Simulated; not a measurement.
Given:

```yaml
crystal:
  lattice:
    - [2.47561, 1.42929, 4.65242]
    - [-2.47561, 1.42929, 4.65242]
    - [0.00000, -2.85859, 4.65242]
  atoms:
    - { symbol: V, position: [0.84729, 0.84729, 0.84729] }
    - { symbol: V, position: [0.65271, 0.65271, 0.65271] }
    - { symbol: V, position: [0.15271, 0.15271, 0.15271] }
    - { symbol: V, position: [0.34729, 0.34729, 0.34729] }
    - { symbol: O, position: [0.06227, 0.43773, 0.75000] }
    - { symbol: O, position: [0.75000, 0.06227, 0.43773] }
    - { symbol: O, position: [0.43773, 0.75000, 0.06227] }
    - { symbol: O, position: [0.93773, 0.56227, 0.25000] }
    - { symbol: O, position: [0.25000, 0.93773, 0.56227] }
    - { symbol: O, position: [0.56227, 0.25000, 0.93773] }
```

Spin-polarised, with starting moments of sign V+ V+ V+ V+ O0 O0 O0 O0 O0 O0.

The values are results of r2SCAN, no SOC, not measurements. Settings: 11×11×11 k-points, 0.05 eV Fermi–Dirac smearing.

**Question.** What band gap does the calculation give?

**Answer.** Zero.

**Question.** Estimate the largest site moment.

**Answer.** 1.53 μB.

The magnetic state is the one reached from the starting moments; the real material's order can differ, and small cells can't hold many antiferromagnetic ones. Load acts through the strain it causes; cell and atoms are relaxed under it. No phonon test of stability was made. No Hubbard U is applied, and correlation can decide whether such a compound is a metal. The cell was made from V₂O₃ in the corundum structure (space group R-3c, No. 167; ferromagnetic) by this change: pressure 3 GPa.
